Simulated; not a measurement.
## Y under a change: x(Nb) = 0.375, 8 atoms, Pmm2

The reference is Y in the hcp (Mg type) structure (space group P6_3/mmc, No. 194; a = 3.683 Å, c = 5.698 Å).

The other end (x = 1) is Nb in the hcp (Mg type) structure (space group P6_3/mmc, No. 194; a model cell, its experimental status unchecked): 18.56 Å³/atom, gap zero; this end may not be an ambient phase.

It is then changed as follows: a fraction x = 0.375 of the Y sites is given to Nb, ordered in a cell of 8 atoms (starting symmetry Pmm2) and fully relaxed.

All numbers come from r2SCAN (PAW, scalar-relativistic without spin-orbit coupling). k-mesh 13×5×9 (Γ-centred); smearing 0.05 eV (Fermi–Dirac), for the changed cell.

The volume per atom decreases by 7.68 Å³, from 33.46 Å³ to 25.78 Å³ and the density increases by 1.41 g/cm³ (4.41 g/cm³ → 5.82 g/cm³). The shortest interatomic distance drops by 0.7586 Å (3.555 Å → 2.797 Å) and the band gap stays zero. The mixing energy amounts to +0.24 eV/atom (to 0.01 eV only: unlike meshes or grids) (against an end that may be hypothetical) and the deviation of the volume from the linear (Vegard-type) interpolation comes out as -7.5 %.

Cost of the whole job for the changed cell (relaxation, final SCF and bands): about 30 core-minutes (a rough figure).

These are small ordered cells, not random alloys; other orderings at the same x differ. Stability against distortions was not tested. All final runs are without spin polarisation. This is not the structure that Nb has at room temperature and ambient pressure.
